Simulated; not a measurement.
This input is the reference run, AlN in the zinc blende structure (space group F-43m, No. 216), computed with plane-wave PAW DFT at the PBE level (420 eV), no spin-orbit coupling:

Input:
```yaml
crystal:
  lattice:
    - [0, 2.201606312, 2.201606312]
    - [2.201606312, 0, 2.201606312]
    - [2.201606312, 2.201606312, 0]
  atoms:
    - { symbol: N, position: [0.75, 0.75, 0.75] }
    - { symbol: Al, position: [0, 0, 0] }
basis: { ecutwfc: 420, ecutrho_ratio: 4, xc_grid: 2, fft_grid_basis: typed }
kpoints: { mp_grid: { grid: [13, 13, 13] } }
hamiltonian:
  xc: pbe
  dispersion: none
  pseudopotentials: { kind: paw }
scf: { occupations: { method: fermi_dirac, width: 0.05 }, convergence: { dr2_threshold: 0.0000000002 } }
output: { forces: true, stress: true }
checkpoint: { write: state.ck, write_every: 1000 }
```

**Question.** Write the input for this change: a pure shear with ε_yz = ε_zy = 0.0377; the atoms relax in the strained cell.

**Answer.** 
Input:
```yaml
crystal:
  lattice:
    - [0, 2.28460687, 2.28460687]
    - [2.201606312, 0.083000558, 2.201606312]
    - [2.201606312, 2.201606312, 0.083000558]
  atoms:
    - { symbol: N, position: [0.75, 0.75, 0.75] }
    - { symbol: Al, position: [0, 0, 0] }
basis: { ecutwfc: 420, ecutrho_ratio: 4, xc_grid: 2, fft_grid_basis: typed }
kpoints: { mp_grid: { grid: [13, 13, 13] } }
hamiltonian:
  xc: pbe
  dispersion: none
  pseudopotentials: { kind: paw }
scf: { occupations: { method: fermi_dirac, width: 0.05 }, convergence: { dr2_threshold: 0.0000000002 } }
relax: { f_tol: 0.005, max_steps: 50 }
output: { forces: true, stress: true }
checkpoint: { write: state.ck, write_every: 1000 }
```
This is the input that was run.

Whether these cells are dynamically stable was not tested. This is not the structure that AlN has at room temperature and ambient pressure.
